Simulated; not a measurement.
# (Ru,Ta): RuTa$_{7}$

A 32-atom cell of (Ru,Ta) started in the hexagonal close-packed structure, site fractions Ru 0.125, Ta 0.875, short-range order 0.00 among the nearest mixed sites of the first mixed sublattice (0 is random, a negative value favours unlike neighbours), space group C2 at the end.

Calculation: PBE (plane waves to 420 eV, PAW). No spin–orbit coupling; the runs are not spin-polarised. Its k-point mesh 5×5×5, Fermi–Dirac width 0.05 eV.

The volume per atom is 17.63 Å³ and the Ta–Ta bonds (within 1.22 times the sum of covalent radii) is 3.038 Å on average, from 2.811 to 3.361 (171). The Ru–Ta bonds (within 1.22 times the sum of covalent radii) is 2.983 Å on average, from 2.749 to 3.317 (50). The Ru–Ru bonds (within 1.22 times the sum of covalent radii) is 3.262 Å on average, from 3.250 to 3.268 (3) and the check of the structure type is not passed: over a tenth of the atoms count other neighbours than the ideal type within 1.2 times their shortest bond (scaled by covalent radii), so no mixing enthalpy is given.

```yaml
crystal:
  lattice:
    - [0.73222, -8.00800, -4.64985]
    - [-0.73952, 8.00146, -4.64074]
    - [7.27827, 3.36993, 4.65342]
  atoms:
    - { symbol: Ru, position: [0.50210, 0.37532, 0.12654] }
    - { symbol: Ta, position: [0.24941, 0.49711, 0.00515] }
    - { symbol: Ta, position: [0.75581, 0.00869, 0.00461] }
    - { symbol: Ta, position: [0.25060, 0.99772, 0.49486] }
    - { symbol: Ta, position: [0.50321, 0.62787, 0.37776] }
    - { symbol: Ta, position: [0.00021, 0.12253, 0.37735] }
    - { symbol: Ta, position: [0.24548, 0.74800, 0.24944] }
    - { symbol: Ta, position: [0.74997, 0.25564, 0.24999] }
    - { symbol: Ta, position: [0.99681, 0.87467, 0.12225] }
    - { symbol: Ta, position: [0.49658, 0.12204, 0.87174] }
    - { symbol: Ta, position: [0.25573, 0.25290, 0.75655] }
    - { symbol: Ta, position: [0.50233, 0.87430, 0.62806] }
    - { symbol: Ta, position: [0.00343, 0.37547, 0.62826] }
    - { symbol: Ta, position: [0.74449, 0.49209, 0.49088] }
    - { symbol: Ta, position: [0.00017, 0.62730, 0.87256] }
    - { symbol: Ta, position: [0.74998, 0.74836, 0.74999] }
    - { symbol: Ru, position: [0.50038, 0.12591, 0.37530] }
    - { symbol: Ta, position: [0.25450, 0.25251, 0.25057] }
    - { symbol: Ta, position: [0.75000, 0.74194, 0.25000] }
    - { symbol: Ta, position: [0.24428, 0.74716, 0.74345] }
    - { symbol: Ta, position: [0.49984, 0.37714, 0.62744] }
    - { symbol: Ta, position: [0.00028, 0.87751, 0.62723] }
    - { symbol: Ta, position: [0.23926, 0.49691, 0.48871] }
    - { symbol: Ta, position: [0.74420, 0.00290, 0.49538] }
    - { symbol: Ru, position: [0.99788, 0.62320, 0.37347] }
    - { symbol: Ta, position: [0.49979, 0.87231, 0.12265] }
    - { symbol: Ta, position: [0.26073, 0.00764, 0.01129] }
    - { symbol: Ta, position: [0.49971, 0.62722, 0.87278] }
    - { symbol: Ta, position: [0.99767, 0.12194, 0.87190] }
    - { symbol: Ta, position: [0.75001, 0.25260, 0.75001] }
    - { symbol: Ru, position: [0.99962, 0.37551, 0.12471] }
    - { symbol: Ta, position: [0.75551, 0.49760, 0.00910] }
```
